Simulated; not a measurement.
The reference is VO$_{2}$ in the rutile structure (space group P4_2/mnm, No. 136; ferromagnetic).

```yaml
crystal:
  lattice:
    - [4.53638, 0.00000, 0.00000]
    - [0.00000, 4.53638, 0.00000]
    - [0.00000, 0.00000, 2.80188]
  atoms:
    - { symbol: V, position: [0.50000, 0.50000, 0.00000] }
    - { symbol: V, position: [0.00000, 0.00000, 0.50000] }
    - { symbol: O, position: [0.70107, 0.70107, 0.50000] }
    - { symbol: O, position: [0.29893, 0.29893, 0.50000] }
    - { symbol: O, position: [0.79893, 0.20107, 0.00000] }
    - { symbol: O, position: [0.20107, 0.79893, 0.00000] }
```

Computed with an electronic-structure code, PBEsol, PAW, cutoff 420 eV, no spin-orbit coupling.

Before the change:

The band gap is zero. The c/a ratio comes out as 0.618 and the volume per atom is 9.61 Å³.

It is then changed as follows: cell and atoms relaxed at a pressure of 5 GPa.

Task: What happens to the band gap, c/a ratio and volume per atom?

Result: The band gap stays zero; the c/a ratio remains 0.618; the volume per atom decreases by 0.18 Å³, from 9.61 Å³ to 9.43 Å³.

The magnetic state is the one reached from the starting moments; the real material's order can differ, and small cells can't hold many antiferromagnetic ones. Load acts through the strain it causes; cell and atoms are relaxed under it. Whether these cells are dynamically stable was not tested. Competing high-pressure phases were not computed. No Hubbard U is applied, and correlation can decide whether such a compound is a metal. The base started in P2_1/c and relaxed to P4_2/mnm at this level.
